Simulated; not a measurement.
A structure of (Si)12/(Ge)4 zinc blende (110) superlattice on Ge (the substrate's cell is 0.3 % off cubic on its mesh, so the two in-plane strains differ) off equilibrium:

```
CELL_PARAMETERS angstrom
      4.07765     0.00000     0.00000
      0.00000     5.75065     0.00000
      0.00000     0.00000    30.52713
ATOMIC_POSITIONS crystal
  Si 0.00000 0.00000 0.00000
  Si 0.50000 0.25000 0.00000
  Si 0.50000 0.50000 0.06107
  Si 0.00000 0.75000 0.06107
  Si 0.00000 0.00000 0.12214
  Si 0.50000 0.25000 0.12214
  Si 0.50000 0.50000 0.18321
  Si 0.00000 0.75000 0.18321
  Si 0.00000 0.00000 0.24428
  Si 0.50000 0.25000 0.24428
  Si 0.50000 0.50000 0.30535
  Si 0.00000 0.75000 0.30535
  Si 0.00000 0.00000 0.36643
  Si 0.50000 0.25000 0.36643
  Si 0.50000 0.50000 0.42750
  Si 0.00000 0.75000 0.42750
  Si 0.00000 0.00000 0.48857
  Si 0.50000 0.25000 0.48857
  Si 0.50000 0.50000 0.54964
  Si 0.00000 0.75000 0.54964
  Si 0.00000 0.00000 0.61071
  Si 0.50000 0.25000 0.61071
  Si 0.50000 0.50000 0.67178
  Si 0.00000 0.75000 0.67178
  Ge 0.00000 0.00000 0.73571
  Ge 0.50000 0.25000 0.73571
  Ge 0.50000 0.50000 0.80250
  Ge 0.00000 0.75000 0.80250
  Ge 0.00000 0.00000 0.86928
  Ge 0.50000 0.25000 0.86928
  Ge 0.50000 0.50000 0.93607
  Ge 0.00000 0.75000 0.93607
```

Calculation: PBE (plane waves to 420 eV, PAW). Scalar-relativistic, without spin–orbit coupling. Its k-point mesh 8×6×1, Fermi–Dirac width 0.01 eV.

Task: What forces act on the atoms (eV/Å, in the order given), and what is the pressure?

Result: 
```json
[
 {"atom": "Si1", "Fx": "0.000", "Fy": "0.683", "Fz": "-0.118"},
 {"atom": "Si2", "Fx": "0.000", "Fy": "-0.683", "Fz": "-0.118"},
 {"atom": "Si3", "Fx": "0.000", "Fy": "0.624", "Fz": "-0.054"},
 {"atom": "Si4", "Fx": "0.000", "Fy": "-0.624", "Fz": "-0.054"},
 {"atom": "Si5", "Fx": "0.000", "Fy": "0.590", "Fz": "-0.018"},
 {"atom": "Si6", "Fx": "0.000", "Fy": "-0.590", "Fz": "-0.018"},
 {"atom": "Si7", "Fx": "0.000", "Fy": "0.570", "Fz": "-0.006"},
 {"atom": "Si8", "Fx": "0.000", "Fy": "-0.570", "Fz": "-0.006"},
 {"atom": "Si9", "Fx": "0.000", "Fy": "0.562", "Fz": "-0.003"},
 {"atom": "Si10", "Fx": "0.000", "Fy": "-0.562", "Fz": "-0.003"},
 {"atom": "Si11", "Fx": "0.000", "Fy": "0.559", "Fz": "-0.001"},
 {"atom": "Si12", "Fx": "0.000", "Fy": "-0.559", "Fz": "-0.001"},
 {"atom": "Si13", "Fx": "0.000", "Fy": "0.559", "Fz": "0.001"},
 {"atom": "Si14", "Fx": "0.000", "Fy": "-0.559", "Fz": "0.001"},
 {"atom": "Si15", "Fx": "0.000", "Fy": "0.562", "Fz": "0.003"},
 {"atom": "Si16", "Fx": "0.000", "Fy": "-0.562", "Fz": "0.003"},
 {"atom": "Si17", "Fx": "0.000", "Fy": "0.570", "Fz": "0.006"},
 {"atom": "Si18", "Fx": "0.000", "Fy": "-0.570", "Fz": "0.006"},
 {"atom": "Si19", "Fx": "0.000", "Fy": "0.590", "Fz": "0.018"},
 {"atom": "Si20", "Fx": "0.000", "Fy": "-0.590", "Fz": "0.018"},
 {"atom": "Si21", "Fx": "0.000", "Fy": "0.624", "Fz": "0.054"},
 {"atom": "Si22", "Fx": "0.000", "Fy": "-0.624", "Fz": "0.054"},
 {"atom": "Si23", "Fx": "0.000", "Fy": "0.683", "Fz": "0.118"},
 {"atom": "Si24", "Fx": "0.000", "Fy": "-0.683", "Fz": "0.118"},
 {"atom": "Ge25", "Fx": "0.000", "Fy": "-0.133", "Fz": "0.093"},
 {"atom": "Ge26", "Fx": "0.000", "Fy": "0.133", "Fz": "0.093"},
 {"atom": "Ge27", "Fx": "0.000", "Fy": "-0.082", "Fz": "0.021"},
 {"atom": "Ge28", "Fx": "0.000", "Fy": "0.082", "Fz": "0.021"},
 {"atom": "Ge29", "Fx": "0.000", "Fy": "-0.082", "Fz": "-0.021"},
 {"atom": "Ge30", "Fx": "0.000", "Fy": "0.082", "Fz": "-0.021"},
 {"atom": "Ge31", "Fx": "0.000", "Fy": "-0.133", "Fz": "-0.093"},
 {"atom": "Ge32", "Fx": "0.000", "Fy": "0.133", "Fz": "-0.093"}
]
```

Pressure: -3.38 GPa.
